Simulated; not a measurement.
A 48-atom cell of (Hf,Zr)O2 started in the polar orthorhombic (Pca2_1) structure, site fractions Hf 0.625, Zr 0.375, short-range order 0.00 in the first shell of the mixed sites (0 is random, a negative value favours unlike neighbours), space group P1 at the end. The mixed sublattice has 16 sites.

The mixing enthalpy is taken against the end members in the polar orthorhombic (Pca2_1) type (which need not be the stable form of HfO2 and ZrO2), relaxed in the same cell and mesh.

These are PBE (plane waves to 420 eV, PAW) values and carry that method's errors. No spin–orbit coupling; PBE gaps are too small against experiment. Its k-point mesh 4×2×2, Fermi–Dirac width 0.01 eV.

```
cell       energy at zero smearing (eV)
---------  ----------------------------
HfO2                        -269785.594
ZrO2                         -85183.386
Hf5Zr3O16                   -200559.753
```

**Question.** Work out the mixing enthalpy per mixed site and the interaction parameter Ω of a regular solution.

**Answer.** With x = 6/16 of the second end member, ΔH = [-200559.753 − 10/16 × (-269785.594) − 6/16 × (-85183.386)] / 16 = 1 meV against the separate end members. Ω = ΔH / x(1 − x) = 3 meV.
